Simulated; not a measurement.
```
Pb
1.0
    0.00731     2.52000     2.52000
    2.52000     0.00731     2.52000
    2.52731     2.52731     0.00000
Pb
1
Direct
  0.00000   0.00000   0.00000
```

No spin polarisation.

The values are results of DFT with PBE, PAW potentials and a 420 eV plane-wave cutoff, no spin-orbit coupling, not measurements. Settings: 23×23×23 k-points, 0.1 eV Fermi–Dirac smearing.

Question: Predict the stress and band gap.

Answer: 
- Stress (xx, yy, zz, yz, xz, xy; compression positive) = (0.0, 0.0, 0.0, 0.0, 0.0, -0.1) GPa
- Band gap = zero

The cells carry an imposed strain or load. Whether these cells are dynamically stable was not tested. The cell was made from Pb in the fcc (Cu type) structure (space group Fm-3m, No. 225) by this change: tensor shear ε_xy = +0.29 %.
